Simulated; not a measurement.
A 48-atom cell of F on the S site in monolayer 1H MoS2, charge 0, off equilibrium (a step of a relaxation). Computed with PBE, PAW (plane waves to 420 eV). 3×3×1 Γ-centred k-points, spin-polarised from a moment of 1 μB. The relaxation began from host sites, with small random moves.

```
48
Lattice="12.739 0.000 0.000 -6.369 11.032 0.000 0.000 0.000 20.000" Properties=species:S:1:pos:R:3 pbc="T T T"
Mo    -0.002     1.790    10.034
F      1.552     0.885    11.534
S      1.650     0.918     8.452
Mo    -1.585     4.599    10.005
S      0.047     3.675    11.600
S      0.000     3.683     8.444
Mo    -3.181     7.362    10.003
S     -1.597     6.439    11.569
S     -1.592     6.435     8.428
Mo    -4.721    10.098     9.983
S     -3.155     9.195    11.615
S     -3.190     9.194     8.431
Mo     3.145     1.816    10.039
S      4.835     0.907    11.556
S      4.777     0.911     8.441
Mo     1.537     4.618    10.008
S      3.137     3.654    11.534
S      3.189     3.685     8.436
Mo    -0.008     7.356    10.004
S      1.592     6.442    11.569
S      1.595     6.444     8.438
Mo    -1.635    10.144     9.972
S      0.002     9.194    11.554
S     -0.006     9.199     8.440
Mo     6.368     1.847    10.003
S      7.961     0.914    11.570
S      7.965     0.927     8.441
Mo     4.785     4.600     9.998
S      6.361     3.676    11.561
S      6.363     3.682     8.434
Mo     3.178     7.354    10.006
S      4.771     6.442    11.564
S      4.780     6.427     8.436
Mo     1.597    10.111     9.993
S      3.184     9.188    11.555
S      3.186     9.184     8.437
Mo     9.563     1.840    10.000
S     11.194     0.954    11.573
S     11.145     0.926     8.432
Mo     7.963     4.592    10.008
S      9.546     3.676    11.566
S      9.546     3.674     8.434
Mo     6.368     7.360     9.993
S      7.955     6.441    11.564
S      7.964     6.430     8.431
Mo     4.821    10.075     9.982
S      6.401     9.226    11.602
S      6.371     9.190     8.446
```

Question: Which atoms (counted from 1) feel the largest forces, and how much energy is released by the end of this relaxation?

Answer: 
```json
[
 {"atom": "Mo46", "Fx": "-0.65", "Fy": "1.20", "Fz": "0.83", "size (eV/Å)": "1.60"},
 {"atom": "Mo22", "Fx": "0.89", "Fy": "-0.85", "Fz": "0.85", "size (eV/Å)": "1.50"},
 {"atom": "Mo1", "Fx": "1.04", "Fy": "0.81", "Fz": "-0.62", "size (eV/Å)": "1.45"},
 {"atom": "Mo16", "Fx": "1.19", "Fy": "-0.49", "Fz": "-0.34", "size (eV/Å)": "1.33"},
 {"atom": "Mo13", "Fx": "0.81", "Fy": "-0.12", "Fz": "-0.62", "size (eV/Å)": "1.02"}
]
```
Relaxation lowers the energy by 0.65 eV.
